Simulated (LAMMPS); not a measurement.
Symmetric tilt boundaries about [1-10] in Cu (fcc) at 0 K, each the lowest of many starting structures.

Level of theory: classical force field (static), pair style meam, file library.meam (library.meam-Cu); code LAMMPS.

| rotation (°) | energy | Σ | excess volume | plane |
|---|---|---|---|---|
| 38.9 | 0.609 J/m² | 9 | 0.25 Å | (114) |
| 70.5 | 0.543 J/m² | 3 | 0.19 Å | (112) |
| 130 | 0.744 J/m² | 11 | 0.19 Å | (332) |

Caution: the potential MEAM library.meam-Cu is a first-neighbour MEAM set with a 4 Å cutoff, used here without a parameter file and away from the static properties it was fitted to.

Caution: for each of the three boundaries under three starts reached the lowest energy, so a lower structure may have been missed.
